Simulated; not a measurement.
Output of an unnamed-code run (abridged):

```
WARN dft: RAYON_NUM_THREADS=1 ignored (pool sized by the plan → 1); use --threads N
Pseudopotentials: kind: paw
Pseudopotential: K, paw, valence charge 9
Pseudopotential: Cd, paw, valence charge 20
Crystal: 4 atoms, lattice volume = 195.988 Å³
Basis set: ecut = 420 eV, 3839 PW (Γ)
Bands: 29, of which v1, the nominal top of the filled ones, is band 24 counted from 1 (23 counted from 0)
Symmetry: 48 space group operations
Space group: Fm-3m (ITA 225), of the structure as read, at distance tolerance 5.8e-5 Å
k-points: 8 of 64
PAW frozen core: K, regenerated for the run's functional, and the local potential with it
PAW frozen core: Cd, regenerated for the run's functional, and the local potential with it
Initial density: superposition of atomic densities (chi_scale 0.1, normalization cell, long waves kept (reshape's long-wave potential 0.00 eV rms))
Initial wavefunctions: pseudopotential atomic-orbital guess
Eigensolver: davidson
Functional: x = slater, c = lda
SCF iter   1: F=—  HF=-12609.161823 eV  |F-HF|=—  |Δ(HF+E_count)|=         —  Δρ=5.15e-2  dr2=9.00e0  ethr=3.10e-3  ⟨swp⟩=6.8  Hψ=1006  notcnv=0
all-band conjugate gradients solve this SCF's bands
preconditioner: auto → Kerker (q_TF=auto, 2.150 Å⁻¹)
SCF iter   2: F=—  HF=-12606.928172 eV  |F-HF|=—  |Δ(HF+E_count)|=    2.23e0  Δρ=1.48e-2  dr2=1.25e0  ethr=3.10e-3  ⟨swp⟩=3.0  Hψ=550  notcnv=0  defer=10
preconditioner: auto → Resta (q_TF=auto, 2.150 Å⁻¹)
SCF iter   3: F=—  HF=-12606.481967 eV  |F-HF|=—  |Δ(HF+E_count)|=   4.46e-1  Δρ=5.99e-3  dr2=2.48e-1  ethr=2.65e-3  ⟨swp⟩=3.0  Hψ=369  notcnv=0  defer=10
SCF iter   4: F=—  HF=-12606.391816 eV  |F-HF|=—  |Δ(HF+E_count)|=   9.02e-2  Δρ=1.26e-3  dr2=3.02e-3  ethr=5.28e-4  ⟨swp⟩=3.1  Hψ=418  notcnv=0  defer=11
SCF iter   5: F=—  HF=-12606.391443 eV  |F-HF|=—  |Δ(HF+E_count)|=   3.73e-4  Δρ=2.56e-4  dr2=2.25e-4  ethr=6.42e-6  ⟨swp⟩=2.0  Hψ=354  notcnv=0  defer=11
SCF iter   6: F=—  HF=-12606.391402 eV  |F-HF|=—  |Δ(HF+E_count)|=   4.14e-5  Δρ=4.85e-5  dr2=1.02e-5  ethr=4.79e-7  ⟨swp⟩=2.0  Hψ=280  notcnv=0  defer=11
SCF iter   7: F=—  HF=-12606.391467 eV  |F-HF|=—  |Δ(HF+E_count)|=   6.48e-5  Δρ=9.35e-6  dr2=3.13e-7  ethr=2.16e-8  ⟨swp⟩=2.1  Hψ=312  notcnv=0  defer=11
SCF iter   8: F=-12606.391466 eV  HF=-12606.391466 eV  |F-HF|=6.68e-9  |Δ(HF+E_count)|=   8.96e-8  Δρ=1.94e-6  dr2=9.95e-9  ethr=2.13e-10  ⟨swp⟩=11.8  Hψ=1155  notcnv=0
SCF 1 converged in 8 iterations: F = -12606.391466 eV  dr2 = 9.95e-9
SCF converged after 8 iterations
Free energy (F): -12606.391466 eV
Harris-Foulkes:  -12606.391466 eV  (|F-HF|=6.68e-9)
Internal energy: -12606.375992 eV  (E = F + TS)
E sigma→0 (E₀):  -12606.383729 eV
Entropy (-TS):   -0.015475 eV (-3.869 meV/atom)
Fermi energy:    3.578888 eV
--- Per-component energies (eV) ---
  E_band       = -972.899443
  E_kinetic    = 1199.666408
  E_local      = -6665.252007  (includes V_loc(G=0)·N_el)
  E_nonlocal   = 173.296630
  E_hartree    = 2826.727101
  E_xc         = -550.497124
  E_vxc        = -681.843626  (∫ρ·V_xc dr)
  E_paw        = -6192.004046  (= ΣΔE_a)
  E_vpaw       = -652.214943  (= ΣTr[D̂ρ^β])
  E_aug_tail   = 0.000267  (compensation charges beyond the density's cutoff)
  E_ewald      = -3399.852290
  E_core_change = 1.539070  (= ΣΔE_core)
  E_smearing   = -0.015475  (= −TS)
  E_closure    = 0.000000  (closes the sum)
  Σ components = -12606.391466   (vs F -12606.391466, Δ=0.00e0)
--- Forces (eV/Å), atoms counted from 1 ---
  atom   1  K      0.00000000     0.00000000     0.00000000
   [... zero for the other atoms too ...]
  max |Σ_I F_I| component: 4.16e-17 eV/Å
--- Stress (GPa, compression-positive) ---
       -0.781673       0.000000      -0.000000
        0.000000      -0.781673      -0.000000
        0.000000       0.000000      -0.781673
  P = ⅓ Tr σ = -0.7817 GPa (-7.817 kbar)
  The stress holds the Pulay correction. Without it, at fixed plane waves, as pw.x and ABINIT print it: P = -0.7851 GPa
--- Band table (eV; the first three rows and the last of 8) ---
  k-point 0: bands = ["-98.8047", "-59.9274", "-59.9274", "-59.9274", "-28.1809", "-27.8210", "-27.8163", "-11.8806", "-11.8806", "-11.8806", "-11.5316", "-11.5316", "-11.5316", "-11.4823", "-11.4823", "-11.4823", "-4.8410", "-4.8410", "-4.8410", [...]
  k-point 1: bands = ["-98.8047", "-59.9274", "-59.9274", "-59.9274", "-28.1806", "-27.8205", "-27.8171", "-11.8835", "-11.8835", "-11.8816", "-11.5238", "-11.5238", "-11.5180", "-11.4975", "-11.4873", "-11.4873", "-4.8423", "-4.8409", "-4.8409", [...]
  k-point 2: bands = ["-98.8047", "-59.9274", "-59.9274", "-59.9274", "-28.1803", "-27.8190", "-27.8188", "-11.8864", "-11.8864", "-11.8817", "-11.5139", "-11.5127", "-11.5127", "-11.5039", "-11.4958", "-11.4958", "-4.8435", "-4.8407", "-4.8407", [...]
  k-point 7: bands = ["-98.8047", "-59.9274", "-59.9274", "-59.9274", "-28.1802", "-27.8190", "-27.8190", "-11.8943", "-11.8826", "-11.8826", "-11.5399", "-11.5156", "-11.5010", "-11.5010", "-11.4868", "-11.4867", "-4.8427", "-4.8427", "-4.8402", [...]
```

The structure:

```
CELL_PARAMETERS angstrom
      0.00000     4.61034     4.61034
      4.61034     0.00000     4.61034
      4.61034     4.61034     0.00000
ATOMIC_POSITIONS crystal
  K  0.25000 0.25000 0.25000
  K  0.75000 0.75000 0.75000
  K  0.50000 0.50000 0.50000
  Cd 0.00000 0.00000 0.00000
```

Task: What input produced this log?

Result: Other spellings and defaults could give the same log, and not every line can be read from it. The input that was run (DFT, LDA (PW92), plane waves, PAW files made with PBE):

Unnamed-code input:
```yaml
# K3Cd
crystal:
  lattice:
    - [0.000000, 4.610340, 4.610340]
    - [4.610340, 0.000000, 4.610340]
    - [4.610340, 4.610340, 0.000000]
  atoms:
    - { symbol: K, position: [0.250000, 0.250000, 0.250000] }
    - { symbol: K, position: [0.750000, 0.750000, 0.750000] }
    - { symbol: K, position: [0.500000, 0.500000, 0.500000] }
    - { symbol: Cd, position: [0.000000, 0.000000, 0.000000] }
basis:
  ecutwfc: 420.0 eV
kpoints:
  mp_grid: { grid: [4, 4, 4] }
hamiltonian:
  xc: lda
  pseudopotentials: { paw: { folder: ./paw }, kind: paw }
scf:
  occupations: { method: gaussian, width: 0.05 eV }
output:
  forces: true
  eigenvalues: true
  stress: true
```

The starting cell comes from a database of computed structures (which also holds hypothetical and non-ambient phases and stackings), without a prior relaxation at this level. The unnamed code's pressure includes its estimate of the finite-basis (Pulay) stress.

The unnamed code is a first-principles code.
